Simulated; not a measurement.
Data:

```xyz
5
Lattice="3.9949 0.0000 0.0000 0.0000 3.9949 0.0000 0.0000 0.0000 3.9949" Properties=species:S:1:pos:R:3 pbc="T T T"
K      1.9974     1.9974     1.9974
Ta     0.0000     0.0000     0.0000
O      0.0000     1.9974     0.0000
O      1.9974     0.0000     0.0000
O      0.0000     0.0000     1.9974
```

Space group of this cell: Pm-3m, cubic perovskite. The cell is taken as given; by r2SCAN its mean pressure is -0.7 GPa.

Computed with r2SCAN (plane waves, PAW).

The current runs along the normal of the first two printed vectors; no spin-orbit coupling. Scaled by the factor s: all lengths (ions clamped). Meshes 8×8×8 and 8×8 across the current in all rows.

| s | mean pressure (GPa) | band gap (eV) |
|---|---|---|
| 0.98 | 13.5 | ? |
| 1.00 | -0.7 | 2.62 |
| 1.02 | -11.4 | 2.46 |

Take the slope of the band gap against ln s from the two given rows, extrapolate to s = 0.98, and say what the run there gives.

Slope = (2.46 − 2.62) / ln 1.02 = -8.08 eV. The line gives 2.62 + (-8.08) × ln 0.98 = 2.78 eV. The run gives 2.77 eV, about 0.01 eV under the line.
